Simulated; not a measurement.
We look at the reaction energy. Reaction: S (Fddd) + Sn (white tin) → SnS (Pnma). A negative value means that the right-hand side lies lower.

SnS (Pnma), 32 atoms in the cell, the relaxed perfect crystal repeated, atoms not moved again, k-point mesh 2×3×3 on the run's own vectors.

S (Fddd), 32 atoms in the cell, k-point mesh 4×4×4 on the run's own vectors. Conventional cell: a = 10.321 Å, b = 12.692 Å, c = 24.375 Å, α = 90.00°, β = 90.00°, γ = 90.00°.

Sn (white tin, I4₁/amd), 2 atoms in the cell, k-point mesh 22×22×22 on the run's own vectors. Conventional cell: a = 5.863 Å, b = 5.863 Å, c = 3.168 Å, α = 90.00°, β = 90.00°, γ = 90.00°.

Computed with an electronic-structure code (plane waves, PAW), the program's default PAW set, cutoff 500 eV. The structures are at rest with PBE+D3(BJ); other levels are single points on them. Neutral cells; Fermi-Dirac smearing of at most 0.10 eV in the solids, energies taken to zero width. The lattices are those relaxed with PBE+D3(BJ), so at other levels the solids can be strained, which adds to the spread. Larger cells are relaxed from a start prepared with the learned potential CHGNet, on a coarser mesh till forces fall under 0.03 eV/Å, which some starts already meet. A dispersion term (D3(BJ), or D4 for r2SCAN) was computed beside these levels and is taken off wherever the name lacks it. Nuclei at rest; no vibrational terms. Cells are local rest points, mostly with their start's symmetry. The runs are scalar-relativistic, without spin-orbit coupling.

Predict the value from r2SCAN.

-1.07 eV, for S (Fddd) + Sn (white tin) → SnS (Pnma).

List the value at the remaining levels and say how far they part.


```
Functional  value (eV)  less r2SCAN
----------  ----------  -----------
r2SCAN+D4        -1.10        -0.03
```

The two levels differ only by the D4 term, which makes the reaction energy 0.03 eV more negative.

The program is a first-principles code.
